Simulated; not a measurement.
# KTaO3, response to strain

Base system: KTaO$_{3}$ in the cubic perovskite structure (space group Pm-3m, No. 221; a = 3.9893 Å). Axes: x, y, z lie along the cube axes.

Strains are applied to the cell. Under biaxial strain the out-of-plane vector relaxes; under uniaxial strain and shear all other cell strains are held at zero. Symmetry keeps the atoms at their centrosymmetric sites, so polar off-centring of Ta, which tension can favour, is excluded.

Method: r2SCAN, PAW, 500 eV (without spin-orbit coupling), earlier PAW set.

```tsv
case	gap character	shortest interatomic distance
base	indirect, R → Γ	1.995 Å
biaxial strain −1.65 %, plane normal [001], relaxed out of plane	indirect, A → Γ	1.962 Å
biaxial strain −0.97 %, plane normal [001], relaxed out of plane	indirect, A → Γ	1.975 Å
uniaxial strain ε_yy = +4.86 %	indirect, A → Γ	1.995 Å
uniaxial strain ε_zz = +5.55 %	indirect, A → Γ	1.995 Å
tensor shear ε_xz = +3.87 %	indirect, T → Γ	1.995 Å
tensor shear ε_yz = +2.79 %	indirect, T → Γ	1.995 Å
tensor shear ε_xz = +0.80 %	indirect, T → Γ	1.995 Å
```

With Ta present, leaving out spin-orbit coupling can change the band edges. No phonon test of stability was made. k-point labels follow each cell's own Brillouin zone.
